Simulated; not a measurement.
Adsorption energy and surface dipole of Cl on the 1x1 (001) (indexed on the two-atom tetragonal cell) surface of TiAl (cut with top plane Ti), one in a 2x2 cell, started at the site 'hollow Ti-Ti-Ti-Ti over Al at depth 1.9 Å', worked from the runs' numbers; total energies count from the potentials' own zero.

The numbers are results of r2SCAN, at the PBE geometry (plane waves to 500 eV, PAW), not measurements.

Model: 21-atom slab, 7.9 Å thick at the start under the adsorbate (thin: gaps and levels are the slab's own), 5x5x1 mesh, Fermi-Dirac 0.1 eV, dipole correction, single point; on the structure that PBE left under its start's symmetry; no spin, no spin-orbit, no U, no dispersion correction. At the end it is bonded to 4 Ti. In PBE it is, or lies within 0.03 eV of, the lowest of the starts that converged; the order may differ at this level.

| quantity | value |
|---|---|
| slab with the adsorbate | -35461.025 eV |
| clean slab, same cell and mesh | -34373.349 eV |
| reference, ½ Cl2(g) | -1083.517 eV |
| area of the cell | 31.93 Å² |
| change of the step from the bottom to the top vacuum level | -0.391 eV |

Task: What is the adsorption energy against this reference?

Result: E(slab + adsorbate) − E(slab) − E(reference) = -4.16 eV, so in this state the adsorbate is more stable than in the reference, at a coverage of 3.13 a nm².

Task: What dipole does adsorption add to the slab along the outward normal (Helmholtz relation, ε₀ = 0.005526 e/(V·Å))?

Result: p = −ε₀·A·ΔV = 0.069 e·Å = 0.33 D; its positive end points to the vacuum, which lowers the vacuum level.
